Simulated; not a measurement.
Step 4 of a relaxation of a melt-quenched model of amorphous Ga$_{24}$O$_{35}$. It is a model cell: composition and starting density were chosen by hand, and all elements were melted together.

```
Ga24O35
1.0
    9.13556     0.00000     0.00000
    0.00000     9.13556     0.00000
    0.00000     0.00000     9.13556
Ga O
24 35
Direct
  0.72840   0.89037   0.88697
  0.87474   0.32553   0.20153
  0.00943   0.96532   0.67447
  0.98863   0.05002   0.03232
  0.47399   0.16778   0.54294
  0.33082   0.05960   0.13671
  0.24346   0.15848   0.80010
  0.16746   0.76328   0.96687
  0.51786   0.63109   0.86645
  0.86988   0.65846   0.04447
  0.34113   0.85381   0.67130
  0.30932   0.48853   0.62040
  0.23074   0.29724   0.32795
  0.66967   0.04293   0.23759
  0.66558   0.87770   0.56262
  0.70829   0.58702   0.35834
  0.03240   0.03847   0.37708
  0.68707   0.40836   0.67967
  0.40659   0.72898   0.19778
  0.15270   0.69546   0.43625
  0.56964   0.19896   0.90329
  0.52870   0.38722   0.15675
  0.03517   0.39800   0.88039
  0.96598   0.36255   0.53914
  0.53857   0.82993   0.73486
  0.91209   0.85524   0.99326
  0.11312   0.52057   0.54583
  0.22232   0.09068   0.32076
  0.33495   0.69745   0.53910
  0.59994   0.22192   0.70019
  0.36597   0.33553   0.48320
  0.76463   0.43964   0.48984
  0.03116   0.34209   0.33681
  0.48571   0.92674   0.19065
  0.04729   0.86520   0.48723
  0.88637   0.39460   0.73792
  0.72250   0.77801   0.40151
  0.05207   0.09551   0.83157
  0.83356   0.53502   0.19991
  0.67737   0.25968   0.23194
  0.36714   0.69063   0.98971
  0.88854   0.05736   0.22954
  0.50967   0.51851   0.69816
  0.16958   0.94712   0.07082
  0.35304   0.28430   0.16609
  0.21243   0.69252   0.24426
  0.81272   0.91165   0.70156
  0.21795   0.36318   0.78259
  0.52592   0.56675   0.25703
  0.32351   0.05807   0.63443
  0.69265   0.06066   0.99502
  0.98670   0.14578   0.54692
  0.58210   0.39647   0.96085
  0.60205   0.04211   0.44797
  0.16464   0.82716   0.76949
  0.38766   0.10929   0.93443
  0.69240   0.69369   0.94550
  0.04385   0.58865   0.96247
  0.98123   0.27020   0.03681
```

Calculation: PBE, scalar-relativistic without spin-orbit coupling (plane waves to 420 eV, PAW). Sampling: the zone centre alone; Fermi-Dirac width 0.02 eV; no spin polarisation.

### Question
Give the forces on the atoms.

### Answer

```tsv
atom	Fx	Fy	Fz
Ga1	-0.05	-0.03	-0.06
Ga2	0.01	-0.01	0.02
Ga3	-0.01	-0.03	0.02
Ga4	0.00	-0.03	0.01
Ga5	-0.02	-0.03	0.00
Ga6	-0.01	-0.09	-0.03
Ga7	-0.02	0.01	-0.02
Ga8	0.01	0.02	-0.02
Ga9	0.01	-0.34	0.07
Ga10	0.06	-0.01	-0.01
Ga11	0.07	-0.06	0.03
Ga12	0.02	-0.02	-0.01
Ga13	0.00	0.02	0.09
Ga14	-0.03	0.00	0.03
Ga15	-0.01	0.05	0.03
Ga16	0.03	-0.01	0.02
Ga17	-0.02	0.02	-0.02
Ga18	0.00	0.00	-0.05
Ga19	-0.01	0.00	-0.02
Ga20	0.00	0.04	-0.01
Ga21	0.04	0.00	-0.01
Ga22	0.02	-0.01	0.05
Ga23	0.01	0.02	0.01
Ga24	0.02	-0.02	0.06
O25	0.03	0.16	-0.11
O26	0.00	0.06	0.02
O27	-0.05	-0.04	-0.02
O28	-0.04	0.04	-0.02
O29	0.01	0.00	0.01
O30	0.03	-0.02	0.01
O31	-0.01	-0.02	-0.02
O32	-0.02	-0.02	0.01
O33	0.01	-0.01	-0.05
O34	-0.01	0.02	-0.01
O35	0.00	-0.02	0.00
O36	0.00	0.00	0.00
O37	0.00	-0.03	-0.02
O38	-0.02	0.02	0.00
O39	-0.05	0.00	0.01
O40	-0.02	0.03	-0.03
O41	-0.02	0.03	-0.01
O42	0.03	0.00	-0.02
O43	0.05	0.06	-0.01
O44	-0.01	0.02	0.02
O45	-0.01	0.00	0.03
O46	0.02	0.02	0.04
O47	-0.01	0.03	-0.02
O48	0.00	0.02	0.00
O49	0.01	0.02	0.02
O50	0.01	0.02	0.00
O51	-0.01	0.02	-0.05
O52	0.00	0.02	-0.01
O53	-0.03	0.05	0.05
O54	0.02	0.03	0.02
O55	-0.03	-0.01	0.01
O56	0.03	0.00	0.02
O57	-0.03	0.04	-0.01
O58	0.01	-0.01	-0.01
O59	-0.02	0.00	-0.01
```
(forces in eV/Å)
